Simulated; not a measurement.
Functionals compared on N on the 1x1 (101) (indexed on the two-atom tetragonal cell) surface of TiAl (cut with top plane Al + Ti), one in a 2x1 cell, started at the site 'bridge Ti-Ti (span 2.8 Å)', in the program (plane waves, PAW). The structure was relaxed with PBE; the other rows are single points on it, each with its references at the same level. Cutoff 420 eV (500 eV for r2SCAN).

Model: 17-atom slab, 7.1 Å thick at the start under the adsorbate (thin: gaps and levels are the slab's own), 5x6x1 mesh, Fermi-Dirac 0.1 eV, dipole correction, 8 atoms held, the rest relaxed; symmetry of the start imposed; no spin, no spin-orbit, no U, no dispersion correction. At the end it is bonded to Al + 2 Ti. In PBE it is, or lies within 0.03 eV of, the lowest of the starts that converged. These notes are the PBE run's. Adsorption energies are against ½ N2(g). A negative adsorption energy means that the adsorbate is more stable on the surface than in its reference.

```json
[
 {"functional": "PBE", "adsorption energy (eV)": "-1.96", "work function of the top face (eV)": "4.98", "change of the work function (eV)": "0.68", "rough cost of the single point": "–"},
 {"functional": "RPBE", "adsorption energy (eV)": "-1.72", "work function of the top face (eV)": "4.87", "change of the work function (eV)": "0.67", "rough cost of the single point": "roughly 40 core-seconds"},
 {"functional": "r2SCAN", "adsorption energy (eV)": "(withheld)", "work function of the top face (eV)": "(withheld)", "change of the work function (eV)": "(withheld)", "rough cost of the single point": "very roughly 90 core-seconds"}
]
```

Problem. Complete the blanks.

Solution. 
- r2SCAN, adsorption energy (eV): -2.26
- r2SCAN, work function of the top face (eV): 5.09
- r2SCAN, change of the work function (eV): 0.71

The program is a code for electronic structure.
